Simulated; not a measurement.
Consider Sn-vacancy pair (Sn on one host Cu site, one Cu site vacant) in fcc Cu, neutral cell. The step: direct exchange of Sn with the vacancy (Sn-vacancy distance between ideal sites 2.57 Å throughout); the atom moves 2.11 Å along (0.00, 0.41, 0.41) of the unit cell; the moving atom starts with neighbours 4 Cu at 2.58, 2 Cu at 2.64, 4 Cu at 2.73, Cu at 2.80 Å and ends with 4 Cu at 2.58, 2 Cu at 2.64, 4 Cu at 2.73, Cu at 2.80 Å. DFT values are from the program (plane-wave PAW, 420 eV unless said) in a cell of 32 host sites, spin-restricted, static, with no finite-size correction. Forms of the defect that were not tried may lie lower. For the PBE band: the saddle point's order was not checked, and it lies on a symmetry element of the cell, where a band can be held.

| Level | Forward barrier (eV) | Cost of the band or of the saddle's single point |
|---|---|---|
| CHGNet universal potential (has no charge state), its own band | 0.25 | - |
| PBE, a 2×2×2 k-point mesh shifted by half a step, band relaxed | 0.34 | roughly 8 core-minutes |
| PBE, a 4×4×4 k-point mesh shifted by half a step, same geometries | 0.41 | around 4 core-minutes (rough) |
| r2SCAN at 500 eV, a 2×2×2 k-point mesh shifted by half a step, same geometries | ? | about 90 core-seconds (a rough figure) |

Problem. Fill in the missing entries.

Solution. 
- r2SCAN at 500 eV, a 2×2×2 k-point mesh shifted by half a step, same geometries, Forward barrier (eV): 0.40

The program is a first-principles code.
